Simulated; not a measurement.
# VBiO4: pressure series

The parent structure is VBiO4 (space group I4_1/a, No. 88; a = 5.121 Å, c = 11.621 Å).

Cell and atoms are relaxed at each pressure.

The values are results of r2SCAN/PAW, no SOC, not measurements.

Notes on the quantities. enthalpy: H = E + PV relative to the base's energy.

```json
[
 {"variant": "base", "volume per atom": "12.70 Å³", "band gap": "2.46 eV", "enthalpy": "–"},
 {"variant": "pressure −2 GPa", "volume per atom": "12.89 Å³", "band gap": "2.51 eV", "enthalpy": "-0.16 eV/atom"},
 {"variant": "pressure −1 GPa", "volume per atom": "12.79 Å³", "band gap": "2.49 eV", "enthalpy": "-0.08 eV/atom"},
 {"variant": "pressure 1.8 GPa", "volume per atom": "12.54 Å³", "band gap": "2.41 eV", "enthalpy": "+0.14 eV/atom"}
]
```

With Bi present, leaving out spin-orbit coupling can change the band edges. Load acts through the strain it causes; cell and atoms are relaxed under it. Whether these cells are dynamically stable was not tested. Starting moments died away, wholly or in part, for the base; another magnetic solution may exist. All final runs are without spin polarisation.
